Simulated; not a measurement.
Consider a 24-atom cell of (Ti,Zr)B2 started in the AlB2 type structure, site fractions Ti 0.125, Zr 0.875, short-range order -0.14 in the first shell of the mixed sites (0 is random, a negative value favours unlike neighbours), space group Fmmm at the end, an ordered arrangement that its symmetry holds. Its start:

```
CELL_PARAMETERS angstrom
      0.00000    -5.46903    -3.51639
      0.00000     5.46903    -3.51639
      6.31543     0.00000    -3.51639
ATOMIC_POSITIONS crystal
  Zr 0.62561 0.12561 0.24878
  Zr 0.50174 0.50024 0.99802
  Zr 0.00024 0.00174 0.99802
  Ti 0.87500 0.37500 0.75000
  Zr 0.74976 0.74826 0.50198
  Zr 0.24826 0.24976 0.50198
  Zr 0.12439 0.62439 0.25122
  Zr 0.37500 0.87500 0.75000
  B  0.20855 0.04145 0.25000
  B  0.07853 0.41363 0.99723
  B  0.58914 0.92423 0.99723
  B  0.46457 0.29503 0.75000
  B  0.32577 0.66086 0.50277
  B  0.83637 0.17147 0.50277
  B  0.70855 0.54145 0.25000
  B  0.95497 0.78543 0.75000
  B  0.16086 0.82577 0.50277
  B  0.04145 0.20855 0.25000
  B  0.54145 0.70855 0.25000
  B  0.42423 0.08914 0.99723
  B  0.28543 0.45497 0.75000
  B  0.79503 0.96457 0.75000
  B  0.67147 0.33637 0.50277
  B  0.91363 0.57853 0.99723
```

The mixing enthalpy is taken against the end members in the AlB2 type type (which need not be the stable form of TiB2 and ZrB2), relaxed in the same cell and mesh.

Computed with PBE (plane waves to 420 eV, PAW). No spin–orbit coupling; the runs are not spin-polarised. Its k-point mesh 6×6×5, Fermi–Dirac width 0.05 eV.

| end member | weight | volume per atom (Å³) |
|---|---|---|
| TiB2 | 0.125 | 8.56 |
| ZrB2 | 0.875 | 10.28 |

Q: Predict the alloy's volume, bond lengths and mixing enthalpy.

A: 
- volume per atom = 10.09 Å³
- B–Zr bonds = 2.534 Å on average, from 2.517 to 2.554 (84)
- B–Ti bonds = 2.505 Å on average, from 2.503 to 2.507 (12)
- mixing enthalpy per site of the mixed sublattice = 48 meV
- departure of the mean lattice parameter from Vegard's line = under 0.15 %
